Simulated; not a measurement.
Take AlN in the zinc blende structure (space group F-43m, No. 216; a = 4.403 Å) as the base. Axes: x, y, z lie along the cube axes.

(Cell as relaxed with PBE.)

Levels (PAW): PBE (420 eV, no SOC); r2SCAN (500 eV, spin-orbit coupling left out).

Each level relaxes its own structure.

```
base                      PBE    r2SCAN
-------------------  --------  --------
volume per atom      10.67 Å³  10.43 Å³
lattice parameter a  440.3 pm  437.0 pm
band gap              3.31 eV   3.94 eV
```

It is then changed as follows: a free-standing slab of 3 layers (6 atoms, 2 a layer) is cut normal to [110], with 15 Å of vacuum and the in-plane cell held at bulk.

```tsv
quantity	PBE	r2SCAN
band gap	1.59 eV	?
excess energy per area of both faces (slab less bulk energy over the cell's area: twice a surface energy)	4.62 J/m²	?
shift of the gap caused by the change	-1.72 eV	?
smallest direct gap	2.12 eV	?
gap character	indirect, X → Γ	?
```

**Question.** What does r2SCAN give?

**Answer.** 
- band gap, r2SCAN: 2.08 eV
- excess energy per area of both faces (slab less bulk energy over the cell's area: twice a surface energy), r2SCAN: 5.22 J/m²
- shift of the gap caused by the change, r2SCAN: -1.86 eV
- smallest direct gap, r2SCAN: 2.72 eV
- gap character, r2SCAN: indirect, X → Γ

PBE's band gap lies 0.49 eV below r2SCAN's; PBE's excess energy per area of both faces lies 0.60 J/m² below r2SCAN's; PBE's shift of the gap caused by the change lies 0.14 eV above r2SCAN's; PBE's smallest direct gap lies 0.60 eV below r2SCAN's; the two agree on the gap character. Neither level is exact; r2SCAN is the comparison here, not a measurement.

The excess energy carries the mismatch between the slab's and the bulk's meshes. Whether these cells are dynamically stable was not tested. This is not the structure that AlN has at room temperature and ambient pressure. k-point labels follow each cell's own Brillouin zone.
